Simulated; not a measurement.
A stack in vacuum: TaSe2 (1×1) on WTe2 (1×1), started at parallel, shifted by (2/3,1/3) (WTe2 trigonal-prismatic (1H), a metastable form; TaSe2 trigonal-prismatic (1H); facing atoms over hollows or bridges; layers strained to one cell).

All values below come from PBE+D3(BJ) (plane waves to 420 eV, PAW). No spin–orbit coupling; the runs are not spin-polarised; with elements this heavy it can move edges by tenths of an eV. Its k-point mesh 15×15×1, Fermi–Dirac width 0.05 eV. A dipole correction is on.

**Question.** Predict its spacing, binding and band alignment.

**Answer.** The gap between facing atomic planes comes out as 3.02 Å. The step of the vacuum level across the stack (top less bottom) comes out as +0.78 eV, the in-plane strain of TaSe2 against the same sheet relaxed alone is +2.1 % and the interaction energy of the frozen layers is -37.8 meV/Å². The interaction energy without the D3 term at this geometry comes out as +2.9 meV/Å² and the work functions of the lower and upper faces comes out as 4.71 and 5.49 eV. The electron and hole barriers of WTe2, by shifting the isolated sheet's edges rigidly with the potential inside it comes out as 1.24 and -0.05 eV. The work function of the TaSe2 sheet alone, frozen as in the stack, is 5.41 eV on the side that faces WTe2. The electron barrier by the Schottky–Mott rule, from the layers frozen as in the stack is 1.97 eV.
